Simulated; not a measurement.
Rock-salt TbN, treated with r²SCAN+rVV10 (PAW).

Numerical settings: plane-wave cutoff 560 eV, 20×20×20 k mesh, Fermi–Dirac smearing 0.05 eV, spin-polarised with parallel moments, scalar-relativistic PAW data made under PBE.

Cell (relaxed at this level):

```
TbN
1.0
    0.00000     2.43800     2.43800
    2.43800     0.00000     2.43800
    2.43800     2.43800     0.00000
Tb N
1 1
Direct
  0.00000   0.00000   0.00000
  0.50000   0.50000   0.50000
```
Starting moments (μB, in the order of the record's atoms Tb N): 6.0 0.0.

Task: Estimate the bulk modulus B0 and pressure derivative B′ of the bulk modulus that the calculation returns.

Result: 
- bulk modulus B0 = 158 GPa
- pressure derivative B′ of the bulk modulus = 4.2

Note: the magnetic order was assumed, not searched for or taken from measurement; the 4f shell is treated without U or exact exchange, so its levels and filling can be wrong.

Spin–orbit coupling is not included; it can open a gap where bands touch, and shift volumes and moduli.

The computed numbers hold no vibrational or temperature effects.
